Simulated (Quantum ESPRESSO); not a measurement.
**Quantum ESPRESSO run on Br (Cmce, 4 atoms in the cell): self-consistent single point**

Level of theory: PBE, PseudoDojo standard norm-conserving (PBE) pseudopotentials (plane waves; Quantum ESPRESSO).

Input:

```fortran
&control
    calculation = 'scf',
    prefix = 'pwscf',
    outdir = './work',
    pseudo_dir = './',
    tprnfor = .true.,
    tstress = .true.,
/
&system
    ibrav = 0,
    nat = 4,
    ntyp = 1,
    ecutwfc = 50,
    occupations = 'smearing',
    smearing = 'fermi-dirac',
    degauss = 0.000734986,
/
&electrons
    conv_thr = 1.0d-8,
    mixing_beta = 0.4,
/
ATOMIC_SPECIES
Br    79.9040  Br.upf
ATOMIC_POSITIONS crystal
Br    0.861000000    0.861000000    0.889000000
Br    0.639000000    0.639000000    0.389000000
Br    0.361000000    0.361000000    0.611000000
Br    0.139000000    0.139000000    0.111000000
K_POINTS automatic
5 5 2  0 0 0
CELL_PARAMETERS angstrom
   2.240224000    -3.335334000     0.000000000
   2.240224000     3.335334000     0.000000000
   0.000000000     0.000000000     8.720872000
```

Output, abridged:

```
     Message from routine setup:
     using ibrav=0 with symmetry is DISCOURAGED, use correct ibrav instead
     G-vector sticks info
     --------------------
     sticks:   dense  smooth     PW     G-vecs:    dense   smooth      PW
     Sum         851     851    257                41941    41941    6805

     bravais-lattice index     =            0
     lattice parameter (alat)  =       7.5926  a.u.
     unit-cell volume          =     879.4624 (a.u.)^3
     number of atoms/cell      =            4
     number of atomic types    =            1
     number of electrons       =        28.00
     number of Kohn-Sham states=           18
     kinetic-energy cutoff     =      50.0000  Ry
     charge density cutoff     =     200.0000  Ry
     scf convergence threshold =      1.0E-08
     mixing beta               =       0.4000
     number of iterations used =            8  plain     mixing
     Exchange-correlation= PBE
                           (   1   4   3   4   0   0   0)

     crystal axes: (cart. coord. in units of alat)
               a(1) = (   0.557569  -0.830131   0.000000 )
               a(2) = (   0.557569   0.830131   0.000000 )
               a(3) = (   0.000000   0.000000   2.170536 )

     reciprocal axes: (cart. coord. in units 2 pi/alat)
               b(1) = (  0.896750 -0.602315  0.000000 )
               b(2) = (  0.896750  0.602315 -0.000000 )
               b(3) = ( -0.000000  0.000000  0.460716 )

     ./Br.upf
     Pseudo is Norm-conserving + core correction, Zval =  7.0
     Using radial grid of 1098 points,  6 beta functions with:

     atomic species   valence    mass     pseudopotential
     Br                7.00    79.90400     Br( 1.00)

      8 Sym. Ops., with inversion, found ( 4 have fractional translation)

   Cartesian axes

     site n.     atom                  positions (alat units)
         1        Br     tau(   1) = (   0.9601337   0.0000000   1.9296067  )
         2        Br     tau(   2) = (   0.7125731   0.0000000   0.8443386  )
         3        Br     tau(   3) = (   0.4025648   0.0000000   1.3261976  )
         4        Br     tau(   4) = (   0.1550042   0.0000000   0.2409295  )

     number of k points=    18  Fermi-Dirac smearing, width (Ry)=  0.0007
                       cart. coord. in units 2pi/alat
        k(    1) = (   0.0000000   0.0000000   0.0000000), wk =   0.0400000
        k(    2) = (   0.0000000   0.0000000  -0.2303578), wk =   0.0400000
        k(    3) = (   0.1793500   0.1204630   0.0000000), wk =   0.1600000
   [... 15 lines left out ...]

     Dense  grid:    41941 G-vectors     FFT dimensions: (  36,  36,  80)

     Initial potential from superposition of free atoms

     starting charge      27.9999, renormalised to      28.0000

     Self-consistent Calculation

     iteration #  1     ecut=    50.00 Ry     beta= 0.40
     Davidson diagonalization with overlap
     ethr =  1.00E-02,  avg # of iterations =  6.1

     Threshold (ethr) on eigenvalues was too large:
     Diagonalizing with lowered threshold

     Davidson diagonalization with overlap
     ethr =  3.13E-04,  avg # of iterations =  3.7

     total energy              =    -125.85294463 Ry
     estimated scf accuracy    <       0.08188780 Ry

     iteration #  2     ecut=    50.00 Ry     beta= 0.40
     Davidson diagonalization with overlap
     ethr =  2.92E-04,  avg # of iterations =  1.0

     total energy              =    -125.84715140 Ry
     estimated scf accuracy    <       0.01998698 Ry

     iteration #  3     ecut=    50.00 Ry     beta= 0.40
     Davidson diagonalization with overlap
     ethr =  7.14E-05,  avg # of iterations =  4.2

     total energy              =    -125.84904193 Ry
     estimated scf accuracy    <       0.00031458 Ry

   [... 3 blocks of this kind left out ...]

     iteration #  7     ecut=    50.00 Ry     beta= 0.40
     Davidson diagonalization with overlap
     ethr =  9.28E-10,  avg # of iterations =  2.3

     total energy              =    -125.84912136 Ry
     estimated scf accuracy    <       0.00000006 Ry

     iteration #  8     ecut=    50.00 Ry     beta= 0.40
     Davidson diagonalization with overlap
     ethr =  2.29E-10,  avg # of iterations =  2.7

     End of self-consistent calculation

          k = 0.0000 0.0000 0.0000 (  5287 PWs)   bands (ev):

   -14.0165 -13.6501 -11.2898 -10.5166  -3.0738  -1.9175  -0.1364  -0.1305
     0.3386   0.4189   0.9420   1.5147   1.9144   1.9321   3.6953   4.5335
     8.0256   8.6543

          k = 0.0000 0.0000-0.2304 (  5274 PWs)   bands (ev):

   -13.8526 -13.8526 -10.8936 -10.8936  -2.5748  -2.5748   0.1344   0.1344
     0.3780   0.3780   1.0307   1.0307   1.9240   1.9240   3.9705   3.9705
     8.6864   8.6864

   [... 16 blocks of this kind left out ...]

     the Fermi energy is     2.7264 ev

!    total energy              =    -125.84912138 Ry
     estimated scf accuracy    <          9.4E-09 Ry
     smearing contrib. (-TS)   =       0.00000000 Ry
     internal energy E=F+TS    =    -125.84912138 Ry

     The total energy is F=E-TS. E is the sum of the following terms:
     one-electron contribution =     -11.72903874 Ry
     hartree contribution      =      16.59740371 Ry
     xc contribution           =     -41.22554687 Ry
     ewald contribution        =     -89.49193948 Ry

     convergence has been achieved in   8 iterations

     Forces acting on atoms (cartesian axes, Ry/au):

     atom    1 type  1   force =    -0.01267037    0.00000000   -0.02620260
     atom    2 type  1   force =     0.01267037    0.00000000   -0.02620260
     atom    3 type  1   force =    -0.01267037    0.00000000    0.02620260
     atom    4 type  1   force =     0.01267037    0.00000000    0.02620260

     Total force =     0.058210     Total SCF correction =     0.000204

          total   stress  (Ry/bohr**3)                   (kbar)     P=       18.99
   0.00009570   0.00000000   0.00000000           14.08        0.00        0.00
   0.00000000   0.00010803   0.00000000            0.00       15.89        0.00
   0.00000000   0.00000000   0.00018363            0.00        0.00       27.01

   JOB DONE.
```

The run converged in 8 iterations.

The starting cell has typed, rounded lattice constants, without a prior relaxation at this level. Its lattice was rescaled by a random factor within 2.5 % of one.
